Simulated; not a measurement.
Here is the system:

```xyz
9
Lattice="-1.7956 1.7956 7.6187 1.7956 -1.7956 7.6187 1.7956 1.7956 -7.6187" Properties=species:S:1:pos:R:3 pbc="T T T"
Zr     0.0000     0.0000    12.7011
Zr     0.0000     0.0000     2.5363
Hf     0.0000     0.0000     7.6187
O      0.0000     1.7956     3.8094
O      1.7956     0.0000     1.2604
O      1.7956     0.0000     6.3583
O      0.0000     1.7956     1.2604
O      0.0000     1.7956     6.3583
O      1.7956     0.0000     3.8094
```

No spin polarisation.

Calculations: r2SCAN, no spin-orbit coupling. k-mesh 13×13×13 (Γ-centred); smearing 0.05 eV (Fermi–Dirac).

Task: Predict the gap character and band gap.

Result: 
* **Gap character (in this cell's own zone, which can be folded)**: indirect, X → Γ
* **Band gap**: 3.92 eV

Each cell is one ordered arrangement of few atoms, which overstates ordering effects compared with a random alloy. Spin-orbit coupling, missing from the scalar runs, can matter with Hf. No phonon test of stability was made. The cell was made from ZrO2 by this change: x(Hf) = 0.333, 9 atoms, I4/mmm.
